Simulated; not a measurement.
**A computed series for W: response to strain**

Base system: W in the bcc (W type) structure (space group Im-3m, No. 229; relaxed with 0.1 eV smearing).

```
CELL_PARAMETERS angstrom
     -1.59190     1.59190     1.59190
      1.59190    -1.59190     1.59190
      1.59190     1.59190    -1.59190
ATOMIC_POSITIONS crystal
  W  0.00000 0.00000 0.00000
```

Cartesian axes are those of the cell as printed.

Strains are applied to the cell and any free atomic positions relax; under biaxial strain the out-of-plane vector relaxes too.

Method: PBE, PAW, cutoff 420 eV, scalar-relativistic without spin-orbit coupling.

Candidates:
(a) uniaxial strain ε_zz = −4.35 %
(b) biaxial strain +4.37 %, plane normal [001], relaxed out of plane
(c) uniaxial strain ε_zz = +0.94 %

Notes on the quantities. energy relative to the base: free energy F.

Question: Order them by energy relative to the base, lowest first.

Answer: (c) uniaxial strain ε_zz = +0.94 % (+2.2 meV/atom), (a) uniaxial strain ε_zz = −4.35 % (+54 meV/atom), (b) biaxial strain +4.37 %, plane normal [001], relaxed out of plane (+97 meV/atom)

Stability against distortions was not tested. All final runs are without spin polarisation.
